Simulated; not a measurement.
## MgAlNO (model structure, started from the AlSiCN type, P3m1, No. 156, 4 atoms in the cell)

Level of theory: dielectric-dependent PBEsol hybrid (plane waves, PAW).

Settings: plane-wave cutoff 460 eV, 9×9×6 k mesh (along the axes of the cell as run), Fermi–Dirac smearing 0.01 eV, exact-exchange fraction 0.260 as found, scalar-relativistic PAW data made under PBE.

Cell (relaxed with PBEsol):

```cif
data_AlMgNO
_chemical_formula_sum 'Al1 Mg1 O1 N1'
_space_group_name_H-M_alt 'P 1'
_space_group_IT_number 1
_cell_length_a 3.17986
_cell_length_b 3.17986
_cell_length_c 5.08311
_cell_angle_alpha 90.000
_cell_angle_beta 90.000
_cell_angle_gamma 120.000
loop_
_space_group_symop_operation_xyz
  'x, y, z'
loop_
_atom_site_label
_atom_site_type_symbol
_atom_site_fract_x
_atom_site_fract_y
_atom_site_fract_z
_atom_site_occupancy
Al1 Al 0.33333 0.66667 0.50271 1
Mg1 Mg 0.66667 0.33333 0.00661 1
O1 O 0.33333 0.66667 0.14127 1
N1 N 0.66667 0.33333 0.59940 1
```

For MgAlNO (model structure, started from the AlSiCN type, P3m1, No. 156, 4 atoms in the cell), the band gap is 5.44 eV (on the SCF k mesh).

Note: the relaxation could raise the start's symmetry but not lower it, so the cell can be a saddle point; cell and atoms aren't relaxed at this level (largest force component 0.11 eV/Å, pressure -4.0 GPa).

A model structure was made by putting elements into a prototype or built by hand; it is no filed structure, need not be a known phase, and can be a saddle point held by its symmetry.

The program is a first-principles code.
